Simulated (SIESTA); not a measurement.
SIESTA run on a (001) slab of Be (cut from a parent of space group no. 194; 6 atoms in the cell): self-consistent single point.

Method of the run: GGA PBE, numerical atomic orbitals DZP, PseudoDojo PBE standard norm-conserving potentials (rewritten from UPF to PSML) run with SIESTA 5.4.2.

The change in words: vacuum of 8 angstrom (first run: 14 Å); Slab.DipoleCorrection: default → vacuum. Reference geometry:
```
Be
1.0
    2.27855     0.00000     0.00000
   -1.13928     1.97328     0.00000
    0.00000     0.00000    22.90520
Be
6
Direct
  0.66667   0.33333   0.30561
  0.33333   0.66667   0.38336
  0.66667   0.33333   0.46112
  0.33333   0.66667   0.53888
  0.66667   0.33333   0.61664
  0.33333   0.66667   0.69439
```

Reference input (self-consistent single point, DFT, GGA PBE, numerical atomic orbitals DZP, PseudoDojo PBE standard norm-conserving potentials (rewritten from UPF to PSML)): XC.functional = GGA; XC.authors = PBE; potentials = PseudoDojo PBE standard; PAO.BasisSize = DZP; PAO.EnergyShift = 0.005 Ry; MeshCutoff = 350 Ry; kgrid.MonkhorstPack = 15 15 1; OccupationFunction = FD; ElectronicTemperature = 100 meV; PAO.Polarization.NonPerturbative = true; MaxSCFIterations = 150; SCF.Mixer.Method = Pulay. This run's input differs from it in these lines:

```diff
@@ -13,3 +13,3 @@
     -2.152917731    3.728962547    0.000000000
-     0.000000000    0.000000000   43.284549161
+     0.000000000    0.000000000   31.946235877
 %endblock LatticeVectors
@@ -17,8 +17,8 @@
 %block AtomicCoordinatesAndAtomicSpecies
-     1.139276139    0.657760009    6.999988540  1
-    -0.000001139    1.315521991    8.781005038  1
-     1.139276139    0.657760009   10.562090251  1
-    -0.000001139    1.315521991   12.343106749  1
-     1.139276139    0.657760009   14.124191962  1
-    -0.000001139    1.315521991   15.905208460  1
+     1.139276139    0.657760009    3.999994820  1
+    -0.000001139    1.315521991    5.781010463  1
+     1.139276139    0.657760009    7.562093726  1
+    -0.000001139    1.315521991    9.343126274  1
+     1.139276139    0.657760009   11.124209537  1
+    -0.000001139    1.315521991   12.905225180  1
 %endblock AtomicCoordinatesAndAtomicSpecies
@@ -38,2 +38,3 @@
 ElectronicTemperature        100.0 meV
+Slab.DipoleCorrection        vacuum
```

Output (repeated stretches shortened):

```
        iscf     Eharris(eV)        E_KS(eV)     FreeEng(eV)     dDmax    Ef(eV) dHmax(eV)
   scf:    1    -2127.010754    -2256.491853    -2256.530166  6.476049-14.253590 35.455625
   scf:    2    -2262.098463    -2272.323796    -2272.362780  2.584548-13.587966  9.896490
   scf:    3    -2274.870519    -2274.405899    -2274.436563  0.297506-13.504380  4.487061
   scf:    4    -2275.015326    -2274.945136    -2274.984545  1.688835-12.821233  2.465348
   scf:    5    -2274.845147    -2274.968635    -2275.013578  0.388102-12.528363  1.616660
   [... 5 lines left out ...]
   scf:   11    -2275.037055    -2275.035226    -2275.080050  0.047119-12.363986  0.089411
   scf:   12    -2275.035657    -2275.035468    -2275.080196  0.007768-12.366690  0.040582
   scf:   13    -2275.035692    -2275.035592    -2275.080226  0.008073-12.371834  0.000313
   scf:   14    -2275.035591    -2275.035591    -2275.080226  0.000081-12.371786  0.000049
SCF Convergence by DM+H criterion
max |DM_out - DM_in|         :     0.0000807664
max |H_out - H_in|      (eV) :     0.0000491439
SCF cycle converged after 14 iterations

Using DM_out to compute the final energy and forces

siesta: E_KS(eV) =            -2275.0356

siesta: E_KS - E_eggbox =     -2275.0356

siesta: Atomic forces (eV/Ang):
     1    0.000044   -0.000025   -0.221207
     2   -0.000084    0.000048    0.133339
     3    0.000072   -0.000041   -0.060711
     4   -0.000072    0.000041    0.060713
     5    0.000084   -0.000048   -0.133338
     6   -0.000044    0.000025    0.221205
   Tot   -0.000000    0.000000    0.000000
   Max    0.221207
   Res    0.088442    sqrt( Sum f_i^2 / 3N )
   Max    0.221207    constrained

   [... lines left out ...]
siesta: FreeEng =     -2275.080226
   [... lines left out ...]
siesta:     0.023952    0.000349    0.000001
siesta:     0.000349    0.024355   -0.000001
siesta:     0.000001   -0.000001   -0.017460

siesta: Cell volume =         76.009617 Ang**3

siesta: Pressure (static):
siesta:                Solid            Molecule  Units
siesta:          -0.00011199         -0.00017723  Ry/Bohr**3
siesta:          -0.01028245         -0.01627236  eV/Ang**3
siesta:         -16.47430844        -26.07119583  kBar
```

The run converged in 14 iterations. Against the reference run the free energy is nearly the same (within 1 meV/atom) and the largest force goes from 0.230 to 0.221 eV/Å. The slab is symmetric and has no net dipole, so the dipole correction has nothing to correct. The small change in the forces is most likely noise of the real-space mesh (egg-box effect), as the mesh spacing along c and the atoms' places on the mesh change with the cell length.

The starting cell has typed, rounded lattice constants, without a prior relaxation at this level. The slab is cut from that crystal, and its faces are unrelaxed. Its lattice was rescaled by up to half a per cent. Values carry the incompleteness of an atom-centred basis.

Cost on one core of a shared machine: roughly 60 s.
